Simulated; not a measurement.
Start of a relaxation of (Sn)3/(CdTe)7 zinc blende (110) superlattice on Sn (the substrate's cell is 0.1 % off cubic on its mesh, so the two in-plane strains differ):

```yaml
crystal:
  lattice:
    - [4.71039, 0.00000, 0.00000]
    - [0.00000, 6.65201, 0.00000]
    - [0.00000, 0.00000, 23.42553]
  atoms:
    - { symbol: Sn, position: [0.00000, 0.00000, 0.00000] }
    - { symbol: Sn, position: [0.50000, 0.25000, 0.00000] }
    - { symbol: Sn, position: [0.50000, 0.50000, 0.10054] }
    - { symbol: Sn, position: [0.00000, 0.75000, 0.10054] }
    - { symbol: Sn, position: [0.00000, 0.00000, 0.20108] }
    - { symbol: Sn, position: [0.50000, 0.25000, 0.20108] }
    - { symbol: Cd, position: [0.50000, 0.50000, 0.30123] }
    - { symbol: Te, position: [0.00000, 0.75000, 0.30123] }
    - { symbol: Cd, position: [0.00000, 0.00000, 0.40100] }
    - { symbol: Te, position: [0.50000, 0.25000, 0.40100] }
    - { symbol: Cd, position: [0.50000, 0.50000, 0.50077] }
    - { symbol: Te, position: [0.00000, 0.75000, 0.50077] }
    - { symbol: Cd, position: [0.00000, 0.00000, 0.60054] }
    - { symbol: Te, position: [0.50000, 0.25000, 0.60054] }
    - { symbol: Cd, position: [0.50000, 0.50000, 0.70031] }
    - { symbol: Te, position: [0.00000, 0.75000, 0.70031] }
    - { symbol: Cd, position: [0.00000, 0.00000, 0.80008] }
    - { symbol: Te, position: [0.50000, 0.25000, 0.80008] }
    - { symbol: Cd, position: [0.50000, 0.50000, 0.89985] }
    - { symbol: Te, position: [0.00000, 0.75000, 0.89985] }
```

Computed with PBE (plane waves to 420 eV, PAW). No spin–orbit coupling. Its k-point mesh 7×5×2, Fermi–Dirac width 0.01 eV.

Held fixed: cell quantities a, b, angles; free forces relaxed under 0.02 eV/Å.

Task: What does it relax into, and how much energy is released?

Result: The energy falls by 0.219 eV, and the end has space group Pmm2, which the start had and the run cannot lower.

```yaml
crystal:
  lattice:
    - [4.71039, 0.00000, 0.00000]
    - [0.00000, 6.65201, 0.00000]
    - [0.00000, 0.00000, 23.44983]
  atoms:
    - { symbol: Sn, position: [0.00000, 0.98662, 0.00554] }
    - { symbol: Sn, position: [0.50000, 0.23398, 0.99555] }
    - { symbol: Sn, position: [0.50000, 0.45363, 0.10054] }
    - { symbol: Sn, position: [0.00000, 0.70570, 0.10054] }
    - { symbol: Sn, position: [0.00000, 0.98662, 0.19554] }
    - { symbol: Sn, position: [0.50000, 0.23398, 0.20553] }
    - { symbol: Cd, position: [0.50000, 0.49693, 0.29889] }
    - { symbol: Te, position: [0.00000, 0.75671, 0.30156] }
    - { symbol: Cd, position: [0.00000, 0.01730, 0.40144] }
    - { symbol: Te, position: [0.50000, 0.26378, 0.40260] }
    - { symbol: Cd, position: [0.50000, 0.51448, 0.50173] }
    - { symbol: Te, position: [0.00000, 0.76288, 0.50062] }
    - { symbol: Cd, position: [0.00000, 0.01350, 0.60054] }
    - { symbol: Te, position: [0.50000, 0.26181, 0.60054] }
    - { symbol: Cd, position: [0.50000, 0.51448, 0.69935] }
    - { symbol: Te, position: [0.00000, 0.76288, 0.70046] }
    - { symbol: Cd, position: [0.00000, 0.01730, 0.79964] }
    - { symbol: Te, position: [0.50000, 0.26378, 0.79848] }
    - { symbol: Cd, position: [0.50000, 0.49693, 0.90219] }
    - { symbol: Te, position: [0.00000, 0.75671, 0.89952] }
```
